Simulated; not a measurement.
How the high-frequency dielectric constant of fluorite HfO₂ (high-temperature phase) moves with the method

No measured value is used here.

```csv
level (code),value,cell (Å³/atom)
LDA,5.39,10.42
PBE,5.30,11.04
PBEsol,5.38,10.69
PBEsol+SOC,5.37,10.68
PBE-D3(BJ),5.29,10.88
r²SCAN,___,10.78
```

Problem. Fill in the missing entries.

Solution. 
- r²SCAN, value: 4.91

Density-functional levels without +SOC have no spin–orbit coupling. LDA, PBE, PBEsol, PBEsol+SOC, PBE-D3(BJ), r²SCAN: symmetry holds this phase in the static calculation, where it need not be a minimum. Each level is taken at its own relaxed cell. Cutoffs differ between the levels. The program's density-functional and Hartree–Fock values are scalar-relativistic unless marked +SOC, with PAW data made under PBE.
